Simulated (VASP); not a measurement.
## BP: transverse stress against strain

BP (zinc blende, F-43m, 11.635 Å³/atom and stress up to 0.01 GPa in the relaxed cell, cube axes along x, y and z) under an equal strain ε along x and y, with z held. r2SCAN in VASP (plane waves, PAW), 600 eV, 12×12×12 Γ-centred mesh, Gaussian smearing 0.05 eV; ions are relaxed, or left where forces stay under 0.02 eV/Å, within the symmetry of each cell. Stress is positive for a compressed cell.

Here s stands for strain and y for stress zz.

```
strain (%)  stress zz (GPa)
----------  ---------------
-3.00                     ?
-1.50                  2.39
-1.00                  1.56
-0.50                  0.77
0.00                   0.01
0.50                  -0.71
1.00                  -1.39
1.50                  -2.04
```

Fit y against s with a straight line, and predict the withheld value at s = -3.00.

Means: s 0, y 0.084. About the means, the sum of products is -10.335 and the sum of squares of s is 7.0000; the slope is their ratio. Least squares gives y = 0.084 - 1.4764·s. Residuals (row less fit): 0.091, 0.000, -0.052, -0.074, -0.056, 0.002, 0.091; standard error 0.075 (degrees of freedom: 5). The slope gives the elastic constant 2C12 = 148 ± 3 GPa (± standard error of the fit, which holds the terms cut off). At the withheld row, y = 0.084 - 1.4764 × (-3.0) = 4.513 GPa. The calculation gives 5.15 GPa, 0.637 GPa above the prediction (8.9 % of the range of y in the table). The row lies outside the fitted rows, so this is an extrapolation. From the scatter of the fitted rows alone, a prediction at this place has a standard error of 0.116 GPa, so the miss is 5.5 times that.

A polynomial of degree 2 through the 12 other runs of the series gives 5.12 there, so most of the miss is curvature that the fit leaves out. Rows are the converged runs of the series near zero and its far end, less any whose ions stayed unrelaxed beside relaxed ones; series whose fitted rows scatter by over a few per cent of the range, as at a crossing or softening among them, aren't shown in this form. Most that stay on the fit to the last digits aren't either.
